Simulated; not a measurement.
Input:

```
BaTe
1.0
    0.00000     3.47069     3.50540
    3.47069     0.00000     3.50540
    3.47069     3.47069     0.00000
Ba Te
1 1
Direct
  0.00000   0.00000   0.00000
  0.50000   0.50000   0.50000
```

No spin polarisation.

Level of theory: PBEsol (PAW; 420 eV plane waves; no spin-orbit coupling). Γ-centred 8×8×8 mesh, Fermi–Dirac width 0.05 eV.

Problem. Predict the pressure, gap character, band gap and electron mass.

Solution. The pressure (mean of the normal stresses, compression positive) comes out as -0.30 GPa. The gap character is indirect, Γ → X, the band gap comes out as 1.48 eV and the electron mass comes out as 1.3 mₑ along k, 0.26 mₑ across (at X).

With Te present, leaving out spin-orbit coupling can change the band edges. The cells carry an imposed strain or load. Effective masses come from finite differences of ±0.01 Å⁻¹. Along k means along the line from Γ to the band edge. No phonon test of stability was made. The cell was made from BaTe in the rock salt structure (space group Fm-3m, No. 225) by this change: uniaxial strain ε_zz = +1.00 %.
